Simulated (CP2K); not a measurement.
**Input and output of a self-consistent single point for SiS2 (I-42d, 6 atoms in the cell) (CP2K)**

Computed with LDA (Pade form), GPW, DZVP-MOLOPT-SR-GTH basis, GTH-PADE potentials (GTH_POTENTIALS) run with CP2K.

Input:

```
&GLOBAL
  PROJECT calc
  RUN_TYPE ENERGY_FORCE
  PRINT_LEVEL LOW
&END GLOBAL
&FORCE_EVAL
  METHOD Quickstep
  STRESS_TENSOR ANALYTICAL
  &DFT
    BASIS_SET_FILE_NAME BASIS_MOLOPT
    POTENTIAL_FILE_NAME GTH_POTENTIALS
    &QS
      METHOD GPW
      EPS_DEFAULT 1E-10
    &END QS
    &MGRID
      CUTOFF 400
      REL_CUTOFF 50
      NGRIDS 4
    &END MGRID
    &SCF
      SCF_GUESS ATOMIC
      EPS_SCF 1E-6
      MAX_SCF 100
      ADDED_MOS 6
      &DIAGONALIZATION
        ALGORITHM STANDARD
      &END DIAGONALIZATION
      &MIXING
        METHOD BROYDEN_MIXING
        ALPHA 0.2
        NBUFFER 10
        BETA 1.5
      &END MIXING
      &SMEAR ON
        METHOD FERMI_DIRAC
        ELECTRONIC_TEMPERATURE [K] 580.23
      &END SMEAR
    &END SCF
    &KPOINTS
      SCHEME MONKHORST-PACK 3 3 3
    &END KPOINTS
    &XC
      &XC_FUNCTIONAL PADE
      &END XC_FUNCTIONAL
    &END XC
    &PRINT
      &MO
        EIGENVALUES T
        OCCUPATION_NUMBERS T
        NDIGITS 8
        FILENAME mo
        &EACH
          QS_SCF 0
        &END EACH
        ADD_LAST NUMERIC
      &END MO
      &MULLIKEN OFF
      &END MULLIKEN
    &END PRINT
  &END DFT
  &SUBSYS
    &CELL
      ABC 5.88263500 5.88263425 5.88263500
      ALPHA_BETA_GAMMA 123.29764976 123.29764788 84.37730959
      PERIODIC XYZ
    &END CELL
    &COORD
      SCALED
      Si       0.75000000     0.25000000     0.50000000
      Si       0.00000000     0.00000000     0.00000000
      S        0.09201000     0.12500000     0.46701000
      S        0.87500000     0.34201000     0.96701000
      S        0.65799000     0.62500000     0.53299000
      S        0.37500000     0.90799000     0.03299000
    &END COORD
    &KIND Si
      BASIS_SET DZVP-MOLOPT-SR-GTH
      POTENTIAL GTH-PADE-q4
    &END KIND
    &KIND S
      BASIS_SET DZVP-MOLOPT-SR-GTH
      POTENTIAL GTH-PADE-q6
    &END KIND
  &END SUBSYS
  &PRINT
    &FORCES ON
    &END FORCES
    &STRESS_TENSOR ON
    &END STRESS_TENSOR
  &END PRINT
&END FORCE_EVAL
```

Output (repeated stretches shortened):

```
 GLOBAL| Method name                                                        CP2K
 GLOBAL| Project name                                                       calc
 GLOBAL| Run type                                                   ENERGY_FORCE

 TOTAL NUMBERS AND MAXIMUM NUMBERS

  Total number of            - Atomic kinds:                                   2
                             - Atoms:                                          6
                             - Shell sets:                                     6
                             - Shells:                                        30
                             - Primitive Cartesian functions:                 24
                             - Cartesian basis functions:                     84
                             - Spherical basis functions:                     78

  Maximum angular momentum of- Orbital basis functions:                        2
                             - Local part of the GTH pseudopotential:          0
                             - Non-local part of the GTH pseudopotential:      2

 SCF PARAMETERS         Density guess:                                    ATOMIC
                        max_scf:                                             100
                        max_diis:                                              4
                        eps_scf:                                        1.00E-06
                        eps_diis:                                       1.00E-01
                        eps_eigval:                                     1.00E-05
                        level_shift [a.u.]:                             0.000000
                        added MOs                                         6    0
                        Mixing method:                            BROYDEN_MIXING
                                                charge density mixing in g-space
                        Smear method:                                FERMI_DIRAC
                        Electronic temperature [K]:                        580.2
                        Electronic temperature [a.u.]:                  1.84E-03
                        Accuracy threshold:                             1.00E-10
                        No outer SCF

 Extrapolation method: initial_guess

 Number of electrons:                                                         32
 Number of occupied orbitals:                                                 16
 Number of molecular orbitals:                                                22

 Number of orbital functions:                                                 78
 Number of independent orbital functions:                                     78

 SCF WAVEFUNCTION OPTIMIZATION

  Step     Update method      Time    Convergence         Total energy    Change
     1 NoMix/Diag. 0.20E+00      -     1.13605072       -49.1728802700 -4.92E+01
     2 Broy./Diag. 0.20E+00      -     0.02121585       -48.8021075231  3.71E-01
     3 Broy./Diag. 0.20E+00      -     0.11984339       -48.8177426245 -1.56E-02
     4 Broy./Diag. 0.20E+00      -     0.00334454       -49.2002433474 -3.83E-01
     5 Broy./Diag. 0.20E+00      -     0.00748811       -49.0574897551  1.43E-01
     6 Broy./Diag. 0.20E+00      -     0.00206857       -49.0063143750  5.12E-02
     7 Broy./Diag. 0.20E+00      -     0.00273574       -48.9867876874  1.95E-02
   [... 2 lines left out ...]
    10 Broy./Diag. 0.20E+00      -     0.00006103       -48.9899170609  2.48E-03
    11 Broy./Diag. 0.20E+00      -     0.00007392       -48.9874549589  2.46E-03
    12 Broy./Diag. 0.20E+00      -     0.00001595       -48.9868183227  6.37E-04
    13 Broy./Diag. 0.20E+00      -     0.00002409       -48.9863979134  4.20E-04
    14 Broy./Diag. 0.20E+00      -     0.00000036       -48.9863520593  4.59E-05

  *** SCF run converged in    14 steps ***

  Electronic density on regular grids:        -31.9999999998        0.0000000002
  Core density on regular grids:               31.9999999959       -0.0000000041
  Total charge density on r-space grids:       -0.0000000039
  Total charge density g-space grids:          -0.0000000039

  Overlap energy of the core charge distribution:               0.00000000121792
  Self energy of the core charge distribution:               -117.23419917875458
  Core Hamiltonian energy:                                     25.83240011079764
  Hartree energy:                                              53.75184204894012
  Exchange-correlation energy:                                -11.33639504155043
  Electronic entropic energy:                                  -0.00000000000004
  Fermi energy:                                                 0.13219325992329

  Total energy:                                               -48.98635205934937
  Total energy (extrapolated to T->0):                        -48.98635205934935

 ENERGY| Total FORCE_EVAL ( QS ) energy [hartree]            -48.986383464090935

 FORCES| Atomic forces [hartree/bohr]
 FORCES|   Atom     x               y               z               |f|
 FORCES|      1 -4.02260083E-08 -7.82558935E-08  2.41060522E-08   9.12316742E-08
 FORCES|      2 -3.37479687E-08 -6.60591450E-08  1.68232387E-08   7.60641663E-08
 FORCES|      3 -1.24538453E-03  1.37405392E-03 -1.85436425E-03   2.62253190E-03
 FORCES|      4  1.24542384E-03 -1.37395115E-03 -1.85436045E-03   2.62249403E-03
 FORCES|      5  1.24541934E-03 -1.37399218E-03  1.85434607E-03   2.62250323E-03
 FORCES|      6 -1.24538474E-03  1.37403339E-03  1.85433725E-03   2.62250216E-03
 FORCES| Sum    -7.15960730E-11 -3.40528824E-10 -4.51759692E-10
 FORCES| Total atomic force                                       5.70239158E-10

 STRESS| Analytical stress tensor [bar]
 STRESS|                        x                   y                   z
 STRESS|      x       -3.15117953577E+04   8.50701888262E+02  -1.15499955936E-02
 STRESS|      y        8.50701888262E+02  -3.16790989830E+04   3.81111331445E-02
 STRESS|      z       -1.15499955936E-02   3.81111331445E-02  -3.24499490990E+04
 STRESS| 1/3 Trace                                            -3.18802811466E+04
```

The run converged in 14 iterations.

The starting cell comes from a database of computed structures (which also holds hypothetical and non-ambient phases and stackings), without a prior relaxation at this level. Its lattice was rescaled by up to half a per cent. Values carry the incompleteness of an atom-centred basis. With a pressure of about -3 GPa the cell is away from its equilibrium volume at this level.
